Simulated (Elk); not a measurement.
A self-consistent single point of YP (Fm-3m, 2 atoms in the cell) with Elk.

Computed with Elk with LDA (PW92), spin-orbit coupling in second variation, all-electron FP-LAPW, Elk's shipped species files, APW+lo basis with extra local orbitals.

```xyz
2
Lattice="0.0000 2.8407 2.8407 2.8407 0.0000 2.8407 2.8407 2.8407 0.0000" Properties=species:S:1:pos:R:3 pbc="T T T"
Y      0.0000     0.0000     0.0000
P      2.8407     2.8407     2.8407
```

Reference input (self-consistent single point, DFT, LDA (PW92), all-electron FP-LAPW, Elk's shipped species files, APW+lo basis with extra local orbitals): rgkmax = 8; stype = 0; swidth = 0.00999582 Ha; ngridk = 13 13 13; gmaxvr = 16 1/bohr; nxlo = 2; lorbcnd = true; lmaxi = 2; maxscl = 100. This run's input differs from it in these lines:

```diff
@@ -2,2 +2,5 @@
   0
+
+spinorb
+  .true.
 
@@ -17,2 +20,5 @@
   2
+
+nempty
+  10
```

Output (repeated stretches shortened):

```
│ Self-consistent loop started │
│ Loop number : 1 │
 total energy                :     -3726.58882696
 total moment                :   0.1661018242E-22 -0.4391653731E-23 -0.8536810406E-24
│ Loop number : 2 │
 total energy                :     -3726.58908486
 total moment                :   0.2632508044E-23  0.4355654982E-23  0.2819384211E-23
RMS change in Kohn-Sham potential (target) :   0.9213149553E-01 (  0.1000000000E-05)
Absolute change in total energy (target)   :   0.2578924204E-03 (  0.1000000000E-03)
│ Loop number : 3 │
 total energy                :     -3726.39255199
   [... lines left out ...]
 total energy                :     -3723.06591608
 total moment                :  -0.6376217888E-23  0.2360400855E-22 -0.3385301379E-22
RMS change in Kohn-Sham potential (target) :   0.2576623405E-06 (  0.1000000000E-05)
Absolute change in total energy (target)   :   0.2275225575E-03 (  0.1000000000E-03)
│ Loop number : 15 │
 total energy                :     -3723.06588935
 total moment                :   0.8598086232E-23 -0.1249962890E-22  0.1554801849E-22
RMS change in Kohn-Sham potential (target) :   0.5322663358E-07 (  0.1000000000E-05)
Absolute change in total energy (target)   :   0.3015421771E-04 (  0.1000000000E-03)
Convergence targets achieved

│ Loop number : 16 │

Energies :
 Fermi                       :     0.250411196335
 xc effective B-field        :    -0.462070966693E-09
 external B-field            :     -0.00000000000
 total energy                :     -3723.06588823
 (external B-field energy excluded from total)

Density of states at Fermi energy :    6.274820439
 (states/Hartree/unit cell)

Estimated indirect band gap :   0.5710234121E-02
 from k-point      2 to k-point     38
Estimated direct band gap   :   0.7214086590E-02
 at k-point      2

Charges :
 core                        :    38.00000000
 valence                     :    16.00000000
 interstitial                :    3.800005449
 muffin-tins (core leakage)
  species :    1 (Y)
   atom    1                 :    36.80662256     (  0.9012342293E-05)
  species :    2 (P)
   [... lines left out ...]
 muffin-tins
  species :    1 (Y)
   atom    1                 :  -0.5166441732E-24 -0.1483050662E-22 -0.1304958967E-24
  species :    2 (P)
   atom    1                 :   0.3440178429E-23 -0.1006538045E-23 -0.5301768681E-25
 total in muffin-tins        :   0.2923534256E-23 -0.1583704467E-22 -0.1835135835E-24
 total moment                :  -0.3965290899E-24 -0.2725150608E-22 -0.1246770537E-22

│ Self-consistent loop stopped │
```

The run converged in 16 iterations. The count includes the last loop, which Elk runs after its targets are met. 

The starting cell comes from a database of computed structures (which also holds hypothetical and non-ambient phases and stackings), without a prior relaxation at this level. Values depend on the basis (sphere radii, cutoffs, local orbitals), which need not be converged. The log's line on a gap gives a spacing of levels on this mesh, which the program prints for metals too.

Cost on one core of a shared machine: roughly 2 min.
